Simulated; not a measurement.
ZrCl3 (P-1, No. 2, 8 atoms in the cell; start mp-1100795) was calculated with HSE06 (PAW).

Settings: plane-wave cutoff 500 eV, 4×4×4 k mesh, gaussian smearing 0.02 eV, scalar-relativistic PAW data made under PBE.

Cell (relaxed with r²SCAN):

```yaml
crystal:
  lattice:
    - [6.21317, -0.00604, 0.00586]
    - [-2.90929, 5.49843, 0.01017]
    - [-3.08019, -1.64865, 6.33232]
  atoms:
    - { symbol: Zr, position: [0.85751, 0.14267, 0.99982] }
    - { symbol: Zr, position: [0.14249, 0.85733, 0.00018] }
    - { symbol: Cl, position: [0.34954, 0.07525, 0.77632] }
    - { symbol: Cl, position: [0.65046, 0.92475, 0.22368] }
    - { symbol: Cl, position: [0.66844, 0.75793, 0.73495] }
    - { symbol: Cl, position: [0.33156, 0.24207, 0.26505] }
    - { symbol: Cl, position: [0.00232, 0.42552, 0.77728] }
    - { symbol: Cl, position: [0.99768, 0.57448, 0.22272] }
```

Problem. Give the computed band gap.

Solution. 
- band gap: 1.32 eV (on the SCF k mesh)

Note: cell and atoms aren't relaxed at this level (largest force component 0.18 eV/Å, pressure -0.3 GPa); the cell has widely spaced layers and the level no dispersion term, so their spacing and the moduli can rest on weak binding.

Spin–orbit coupling is not included.

It cost roughly 13 core-minutes of CPU time.

A start named mp-… is a Materials Project structure, which need not be a measured phase.
